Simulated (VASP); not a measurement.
**Li2Se: energy against volume**

Li2Se (antifluorite, Fm-3m, 17.624 Å³/atom and stress up to 0.23 GPa in the relaxed cell, cube axes along x, y and z) under an equal strain ε along all three axes. PBEsol in VASP (plane waves, PAW), 600 eV, 10×10×10 Γ-centred mesh, Gaussian smearing 0.05 eV; ions are relaxed, or left where forces stay under 0.02 eV/Å, within the symmetry of each cell.

Here V stands for volume and E for E less E0.

| volume (Å³/atom) | E less E0 (meV/atom) | pressure (GPa) |
|---|---|---|
| 16.5879 | 6.65 | 2.13 |
| 16.8431 | 3.56 | 1.49 |
| 17.1009 | 1.44 | 0.88 |
| 17.3613 | 0.28 | 0.31 |
| 17.6243 | 0.00 | -0.23 |
| 17.8900 | 0.58 | -0.73 |
| 18.1584 | 2.00 | -1.20 |
| 18.4294 | 4.21 | -1.64 |
| 18.7031 | 7.17 | -2.05 |
| 19.2586 | ? | ? |

Fit E of the 9 rows that show it with the third-order Birch-Murnaghan form, a cubic in V^(-2/3). With u = V^(-2/3) - 0.148, the rows have u = 0.005747, 0.004190, 0.002656, 0.001146, -0.000341, -0.001807, -0.003251, -0.004674, -0.006075. Least squares gives E = -0.016 + 25.3·u + 198146·u² - 125835·u³. Residuals (row less fit): 0.000, 0.001, -0.007, 0.007, 0.002, -0.006, 0.000, 0.003, -0.001; standard error 0.005 (degrees of freedom: 5). Its minimum lies at u = -0.000064, so V0 = (0.147936)^(-3/2) = 17.57. There d²E/du² = 396300 and d³E/du³ = -755000, so B0 = (4/9) × 17.57^(-7/3) × 396300 × 0.160218 = 35.1 GPa (the last factor turns the table's units into GPa), and B0' = 4 + (2/3) × 0.147936 × (-755000)/396300 = 3.8. B0' rests on the cubic coefficient alone and has a standard error of 0.1 from these residuals.

Question: Predict the withheld E at V = 19.2586 from the fit, and compare with the calculation.

Answer: u = -0.008818, so E = -0.016 + 25.3 × (-0.008818) + 198146 × (-0.008818)² - 125835 × (-0.008818)³ = 15.254 meV/atom. The calculation gives 15.22 meV/atom, 0.034 meV/atom below the prediction (0.2 % of the range of E in the table). The row lies outside the fitted rows, so this is an extrapolation. The scatter of the fitted rows lies at the last printed digit.

Other structures, which can take over under pressure, weren't tried. The same form fitted to the pressure column gives B0' = 3.9; series where the two differ by over 0.4 aren't shown. Rows are the converged runs of the series near zero and its far end, less any whose ions stayed unrelaxed beside relaxed ones; series whose fitted rows scatter by over a few per cent of the range, as at a crossing or softening among them, aren't shown in this form.
